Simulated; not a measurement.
A periodic model of amorphous Si₂₄O₄₆F₄:

```
CELL_PARAMETERS angstrom
     10.40575     0.00000     0.00000
      0.00000    10.40575     0.00000
      0.00000     0.00000    10.40575
ATOMIC_POSITIONS crystal
  Si 0.09535 0.95043 0.09351
  Si 0.71584 0.86480 0.81746
  Si 0.11958 0.48276 0.13940
  Si 0.02026 0.72207 0.28953
  Si 0.21997 0.30920 0.37868
  Si 0.85652 0.12113 0.16248
  Si 0.25752 0.79870 0.44776
  Si 0.28817 0.64054 0.69431
  Si 0.83225 0.96760 0.59200
  Si 0.42135 0.41675 0.58059
  Si 0.76964 0.71426 0.44558
  Si 0.34457 0.07252 0.99557
  Si 0.37290 0.05388 0.43946
  Si 0.51451 0.83320 0.32298
  Si 0.71225 0.41520 0.53266
  Si 0.88357 0.36020 0.99930
  Si 0.15845 0.69636 0.94721
  Si 0.93190 0.20038 0.44418
  Si 0.69436 0.28177 0.80073
  Si 0.42723 0.32719 0.86135
  Si 0.61105 0.95938 0.08969
  Si 0.58151 0.03537 0.64848
  Si 0.03243 0.48133 0.64845
  Si 0.87356 0.60882 0.85867
  O  0.93497 0.08019 0.55015
  O  0.01040 0.66461 0.90658
  O  0.22404 0.04624 0.09548
  O  0.84015 0.81614 0.54519
  O  0.16810 0.54062 0.68515
  O  0.58005 0.32948 0.89889
  O  0.83307 0.27154 0.11876
  O  0.24986 0.95594 0.44743
  O  0.28041 0.76107 0.59701
  O  0.34548 0.21888 0.93930
  O  0.02855 0.58071 0.22148
  O  0.83404 0.27190 0.87502
  O  0.90277 0.12642 0.31039
  O  0.12412 0.72791 0.40760
  O  0.76152 0.71439 0.82984
  O  0.83225 0.95013 0.75023
  O  0.71913 0.04649 0.16175
  O  0.48355 0.04557 0.06057
  O  0.63430 0.14684 0.74674
  O  0.27274 0.69690 0.83909
  O  0.69351 0.02284 0.53885
  O  0.44339 0.07055 0.58178
  O  0.71263 0.38717 0.68698
  O  0.05736 0.85495 0.21289
  O  0.82208 0.50318 0.96522
  O  0.86745 0.72352 0.32374
  O  0.81734 0.31058 0.47089
  O  0.55662 0.39601 0.49857
  O  0.14058 0.84733 0.98532
  O  0.58637 0.89693 0.72896
  O  0.31797 0.18417 0.37098
  O  0.37853 0.75661 0.35276
  O  0.96915 0.04597 0.07743
  O  0.68269 0.90923 0.96165
  O  0.20327 0.58830 0.05479
  O  0.07776 0.26164 0.42965
  O  0.56513 0.83394 0.17411
  O  0.19988 0.38821 0.24069
  O  0.48477 0.98551 0.35255
  O  0.62660 0.76717 0.40975
  O  0.03545 0.39167 0.03819
  O  0.40842 0.31817 0.70474
  O  0.75061 0.56477 0.49597
  O  0.91133 0.54271 0.72145
  O  0.29778 0.40087 0.48254
  O  0.41588 0.56018 0.64806
  F  0.33260 0.98278 0.87213
  F  0.37086 0.46000 0.91029
  F  0.03653 0.33191 0.68037
  F  0.00998 0.50167 0.49913
```

Methods: PBE, scalar-relativistic without spin-orbit coupling; HSE06, scalar-relativistic without spin-orbit coupling. Neutral PBE cell, which sets pressure and energy (the geometry was relaxed at the zone centre alone): sampling: a 2×2×2 Γ-centred mesh; Fermi-Dirac width 0.02 eV; no spin polarisation. Exact exchange is cut at the faces of this 10 Å cell, which leaves hybrid gaps a finite-size error.

It comes from a melt-quench run on a machine-learned potential (CHGNet), relaxed afterwards by DFT. O and F atoms were pushed apart under 1.9 Å during the dynamics, to hinder bonds among them. It is the lowest in DFT energy of 2 quenches. It is a model cell: composition and starting density were chosen by hand, and all elements were melted together. No dispersion term was used. Its density started from a set value of 2.19 and ended at 2.19 g/cm³. The quench (nominally 88 K/ps over its main leg) was far faster than any real one, so the model tends to hold more defects than a real film. A cell of this size samples the disorder only roughly. The volume was held where the preparation left it.

Problem. Give the pressure, the energy against reference phases and the spacing of the highest filled and lowest empty levels.

Solution. 
```yaml
Pressure on a 2×2×2 Γ-centred mesh: -1.98 GPa
Largest force and stress component on that mesh (the relaxation ran on the zone centre alone): 0.02 eV/Å and 3.5 GPa
Energy relative to alpha cristobalite + SiF4 (I-43m) (lowest mix at this level among the phases computed, not always the ambient ones): 0.099 eV/atom
Level gap on a 2×2×2 Γ-centred mesh (PBE): 5.08 eV
Level gap at the zone centre (PBE): 5.09 eV
Level gap at the zone centre (HSE06): 6.93 eV
Distance between the nearest levels spread over more than a fifth of the atoms or a third of the atoms of their main element (six at least) (PBE, zone centre): 5.12 eV
```

Problem. At PBE and the zone centre, how localised are the states just below and above the Fermi level (participation number: the atoms over which a state spreads)?

Solution. The highest filled state is spread over 13.2 atoms' worth, largest on O59, with weights by element (charge in smoothed Voronoi cells) O 0.96, Si 0.03, F 0.01. The lowest empty state is spread over 67.2 atoms' worth, largest on Si15, with weights by element (charge in smoothed Voronoi cells) O 0.64, Si 0.32, F 0.05.

At PBE the highest filled state falls just short of a spread over a fifth of the atoms, so it is at most a weakly localised band-tail state.

Cut-offs for bonds: Si-Si 2.60 Å, Si-O 1.90 Å, Si-F 2.02 Å, O-O 1.58 Å, O-F 1.48 Å, F-F 1.37 Å. Two cations that share two anions don't count as bonded, nor two that share one unless they lie closer than Si-Si 2.38 Å.
